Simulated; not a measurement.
## Zr: tensor shear ε_xz = +0.14 %

Consider Zr in the hcp (Mg type) structure (space group P6_3/mmc, No. 194; a = 3.1825 Å, c = 5.1235 Å; relaxed with 0.1 eV smearing). Axes: x lies along a and z along c of the hexagonal cell.

Perturbation: tensor shear ε_xz = +0.14 % (engineering shear γ = 0.0028), atoms relaxed at fixed cell.

Method: PBEsol (PAW, no spin-orbit coupling). Settings: 21×21×11 k-points, 0.1 eV Fermi–Dirac smearing.

```json
[
 {"quantity": "volume per atom", "base": "22.47 Å³", "changed": "22.47 Å³", "shift": "0.00 Å³"},
 {"quantity": "space group", "base": "P6_3/mmc (No. 194)", "changed": "C2/c (No. 15)", "shift": "–"},
 {"quantity": "shortest interatomic distance", "base": "3.153 Å", "changed": "3.149 Å", "shift": "-0.004 Å"},
 {"quantity": "energy relative to the base (free energy F)", "base": "0 meV/atom", "changed": "0.0 meV/atom", "shift": "0.0 meV/atom"},
 {"quantity": "pressure (mean of the normal stresses, compression positive)", "base": "0.0 GPa", "changed": "0.0 GPa", "shift": "0.0 GPa"},
 {"quantity": "band gap", "base": "zero", "changed": "zero", "shift": "–"},
 {"quantity": "stress (xx, yy, zz, yz, xz, xy; compression positive)", "base": "–", "changed": "(0.0, 0.0, 0.0, 0.0, -0.06, 0.0) GPa", "shift": "–"}
]
```

Final structure:

```
Zr
1.0
    3.18249     0.00000     0.00446
   -1.59125     2.75612    -0.00223
    0.00717     0.00000     5.12352
Zr
2
Cartesian
  0.00538   1.83741   3.84264
  1.59304   0.91871   1.28311
```

Cost of the whole job for the changed cell (relaxation, final SCF and bands): around 110 core-seconds (rough).

The cells carry an imposed strain or load. Whether these cells are dynamically stable was not tested. All final runs are without spin polarisation.
